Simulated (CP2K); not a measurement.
# Variants of one calculation on CuBi₅S₈ (C2, 14 atoms in the cell)

```
CELL_PARAMETERS angstrom
      6.97553     0.00000     0.00000
      5.79214     3.88703     0.00000
     -5.71510    -1.73993    12.90728
ATOMIC_POSITIONS crystal
  Cu 0.30595 0.69405 0.50000
  Bi 0.65368 0.65852 0.84675
  Bi 0.34148 0.34632 0.15325
  Bi 0.27495 0.29613 0.63557
  Bi 0.70387 0.72505 0.36443
  Bi 0.99931 0.00069 0.00000
  S  0.33869 0.33629 0.92838
  S  0.66371 0.66131 0.07162
  S  0.00699 0.00723 0.80393
  S  0.99277 0.99301 0.19607
  S  0.64145 0.64605 0.65322
  S  0.35395 0.35855 0.34678
  S  0.89546 0.85328 0.54932
  S  0.14672 0.10454 0.45068
```

Base run A: PBEsol, GPW, DZVP-MOLOPT-SR-GTH basis, GTH-PBE potentials (GTH_POTENTIALS) in CP2K, self-consistent single point.

Its settings: CUTOFF = 600 Ry; REL_CUTOFF = 40 Ry; SMEAR/METHOD = GAUSSIAN; SIGMA = 0.01 eV; KPOINTS/SCHEME = MONKHORST-PACK 5 5 2; GAMMA_CENTERED = T; XC_FUNCTIONAL = PBE:PBESOL; Cu/BASIS_SET = DZVP-MOLOPT-SR-GTH; Cu/POTENTIAL = GTH-PBE-q11; Bi/BASIS_SET = DZVP-MOLOPT-SR-GTH; Bi/POTENTIAL = GTH-PBE-q5; S/BASIS_SET = DZVP-MOLOPT-SR-GTH; S/POTENTIAL = GTH-PBE-q6; METHOD = GPW; EPS_DEFAULT = 1e-10; NGRIDS = 5; SCF_GUESS = ATOMIC; EPS_SCF = 1e-06; MAX_SCF = 100; ADDED_MOS = 14.

The starting cell comes from a database of computed structures (which also holds hypothetical and non-ambient phases and stackings), without a prior relaxation at this level. Spin-orbit coupling is off. Spin polarisation is off. Values carry the incompleteness of an atom-centred basis. The potentials were made for another functional than the one used.

ΔF is the free energy per atom less that of run A. A dash stands where there is no value to compare (another energy zero or no entropy term, no result, no spin, no clean gap, or a mesh too coarse for one). 

Run A gave: pressure (GPa) -0.48; largest force (eV/Å) 0.338; gap on the mesh (eV) 0.187; k-points 26.

Runs:
- B: KPOINTS/SCHEME: MONKHORST-PACK 5 5 2 → MONKHORST-PACK 3 3 1; GAMMA_CENTERED: T → default
- C: EPS_SCF: 1e-06 → 1e-10
- D: SIGMA: 0.01 eV → 0.8 eV
- E: EPS_DEFAULT: 1e-10 → 1e-14
- F: MIXING/BETA: 1.5 1/bohr → 0.5 1/bohr
- G: XC_SMOOTH_RHO: default → NN10; XC_DERIV: default → NN10_SMOOTH

**Question.** What does run B change against A?

**Answer.** The free energy drops by 4.7 meV/atom, the pressure goes from -0.48 to -0.58 GPa, the xx stress (positive for compression) goes from -0.64 to -0.96 GPa, the largest force goes from 0.338 to 0.348 eV/Å and the gap on the mesh goes from 0.187 to 0.539 eV, since the coarser mesh misses k-points nearer the band edges.

**Question.** What does run D change against A?

**Answer.** The free energy falls by 15.9 meV/atom, the pressure goes from -0.48 to -0.24 GPa and the largest force goes from 0.338 to 0.449 eV/Å.

**Question.** What does run G change against A?

**Answer.** The free energy goes up by 133 meV/atom, the pressure goes from -0.48 to -1.06 GPa, the largest force goes from 0.338 to 0.361 eV/Å and the gap on the mesh hardly changes (0.187 to 0.184 eV).

```
run  ΔF (meV/atom)  pressure (GPa)  largest force (eV/Å)  gap on the mesh (eV)  k-points
---  -------------  --------------  --------------------  --------------------  --------
A             0.00           -0.48                 0.338                 0.187        26
B             -4.7           -0.58                 0.348                 0.539         5
C             0.00           -0.48                 0.338                 0.187        26
D            -15.9           -0.24                 0.449                     –        26
E             0.00           -0.48                 0.338                 0.187        26
F             0.00           -0.48                 0.338                 0.187        26
G            132.6           -1.06                 0.361                 0.184        26
```
